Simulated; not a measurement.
Take W in the bcc (W type) structure (space group Im-3m, No. 229; a = 3.1835 Å) as the base. Axes: x, y, z lie along the cube axes.

Calculations: PBE/PAW, no spin-orbit coupling.

Free-standing slabs (1 atom(s) a layer) normal to [110] with 15 Å of vacuum; in-plane cell held at bulk.

One change was made to it. Results:

```json
[
 {"quantity": "excess energy per area of both faces (slab less bulk energy over the cell's area: twice a surface energy) (uncertain by up to 0.04 J/m²)", "base": "–", "after": "6.23 J/m²"},
 {"quantity": "shortest interatomic distance", "base": "2.757 Å", "after": "2.612 Å"},
 {"quantity": "band gap", "base": "zero", "after": "zero"}
]
```

**Question.** What was done to the base?
(A) 7 layers
(B) 5 layers
(C) 3 layers
(D) 6 layers
(E) 2 layers

**Answer.** E, 2 layers. For comparison, the shortest interatomic distance in the other runs: 3 layers gives 2.700 Å; 6 layers gives 2.689 Å; 7 layers gives 2.691 Å; 5 layers gives 2.692 Å.

Slab and bulk use different k-meshes, which limits the precision of the excess energy. No phonon test of stability was made. The final runs are not spin-polarised.
